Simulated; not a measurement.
Starting geometry of a relaxation of a model of amorphous Si₄₀Ge₈, as a machine-learned potential (CHGNet) and a short ab initio anneal left it, thermal displacements included (the thermostat lags, so the frame can be far hotter than the set 300 K). It is a model cell: composition and starting density were chosen by hand, and all elements were melted together.

```yaml
crystal:
  lattice:
    - [10.11481, 0.00000, 0.00000]
    - [0.00000, 10.11481, 0.00000]
    - [0.00000, 0.00000, 10.11481]
  atoms:
    - { symbol: Si, position: [0.54023, 0.37296, 0.89032] }
    - { symbol: Si, position: [0.71142, 0.48969, 0.22436] }
    - { symbol: Si, position: [0.89132, 0.98583, 0.88762] }
    - { symbol: Si, position: [0.76961, 0.50772, 0.63662] }
    - { symbol: Si, position: [0.55980, 0.03325, 0.61538] }
    - { symbol: Si, position: [0.04773, 0.21983, 0.57956] }
    - { symbol: Si, position: [0.56880, 0.44191, 0.53290] }
    - { symbol: Si, position: [0.63148, 0.22828, 0.48212] }
    - { symbol: Si, position: [0.25574, 0.86090, 0.01453] }
    - { symbol: Si, position: [0.82947, 0.25375, 0.63681] }
    - { symbol: Si, position: [0.27117, 0.08941, 0.08041] }
    - { symbol: Si, position: [0.73751, 0.54139, 0.85822] }
    - { symbol: Si, position: [0.80580, 0.94613, 0.10288] }
    - { symbol: Si, position: [0.78810, 0.17759, 0.12499] }
    - { symbol: Si, position: [0.78283, 0.30396, 0.32536] }
    - { symbol: Si, position: [0.25753, 0.61161, 0.34677] }
    - { symbol: Si, position: [0.16132, 0.43883, 0.46238] }
    - { symbol: Si, position: [0.28566, 0.11838, 0.84269] }
    - { symbol: Si, position: [0.53979, 0.35281, 0.12199] }
    - { symbol: Si, position: [0.82904, 0.59630, 0.04693] }
    - { symbol: Si, position: [0.42121, 0.53010, 0.17812] }
    - { symbol: Si, position: [0.90345, 0.78452, 0.19706] }
    - { symbol: Si, position: [0.60037, 0.73476, 0.85080] }
    - { symbol: Si, position: [0.13482, 0.71827, 0.17688] }
    - { symbol: Si, position: [0.46020, 0.74271, 0.05748] }
    - { symbol: Si, position: [0.11167, 0.00475, 0.44278] }
    - { symbol: Si, position: [0.20047, 0.86570, 0.78245] }
    - { symbol: Si, position: [0.39501, 0.72959, 0.70426] }
    - { symbol: Si, position: [0.70724, 0.92812, 0.79013] }
    - { symbol: Si, position: [0.98969, 0.79611, 0.42964] }
    - { symbol: Si, position: [0.13595, 0.47993, 0.88629] }
    - { symbol: Si, position: [0.59783, 0.88522, 0.19827] }
    - { symbol: Si, position: [0.35648, 0.51781, 0.84425] }
    - { symbol: Si, position: [0.28832, 0.93908, 0.58271] }
    - { symbol: Si, position: [0.45516, 0.22351, 0.73935] }
    - { symbol: Si, position: [0.38856, 0.77121, 0.46098] }
    - { symbol: Si, position: [0.05865, 0.51279, 0.09595] }
    - { symbol: Si, position: [0.09177, 0.24943, 0.79984] }
    - { symbol: Si, position: [0.02495, 0.35482, 0.26354] }
    - { symbol: Si, position: [0.56527, 0.59059, 0.35428] }
    - { symbol: Ge, position: [0.47308, 0.13378, 0.23327] }
    - { symbol: Ge, position: [0.33846, 0.40917, 0.63267] }
    - { symbol: Ge, position: [0.81586, 0.76495, 0.61424] }
    - { symbol: Ge, position: [0.62112, 0.84587, 0.44520] }
    - { symbol: Ge, position: [0.84336, 0.22581, 0.88900] }
    - { symbol: Ge, position: [0.04474, 0.66613, 0.75959] }
    - { symbol: Ge, position: [0.99819, 0.57574, 0.54846] }
    - { symbol: Ge, position: [0.15398, 0.15663, 0.27114] }
```

The numbers are results of PBE, scalar-relativistic without spin-orbit coupling (plane waves to 420 eV, PAW), not measurements. Sampling: one k-point at (1/4, 1/4, 1/4); Fermi-Dirac width 0.05 eV; no spin polarisation. The cell may change its volume and shape.

Neighbours within Si-Si 2.70 Å, Si-Ge 2.80 Å, Ge-Ge 2.76 Å count as bonded.

Task: What does the relaxation do?

Result: The energy falls by 144 meV/atom in 12 steps, and the largest force component goes from 2.65 to 0.020 eV/Å. The run converged. The volume changes by -0.6 %, to 1028.3 Å³ (the energy change holds a step of up to some meV/atom where a fresh plane-wave basis is taken at the new cell). Stress components of up to 0.0 GPa stay. Mean coordination at one set of cut-offs (metal atoms count anions alone where O, N, F or Cl are present): Si 3.92 to 4.05, Ge 3.88 to 3.75. A later run seeded with moments lost them.

Task: Which 6 atoms move most, and how (Å, apart from the cell's own change and a common shift)?

Result: 
```csv
atom,dx,dy,dz
Ge43,-0.57,0.30,-0.51
Ge46,-0.05,0.68,0.31
Ge44,-0.24,-0.40,-0.53
Si3,-0.16,-0.55,-0.28
Si15,0.33,-0.45,-0.24
Ge45,0.34,-0.43,-0.18
```
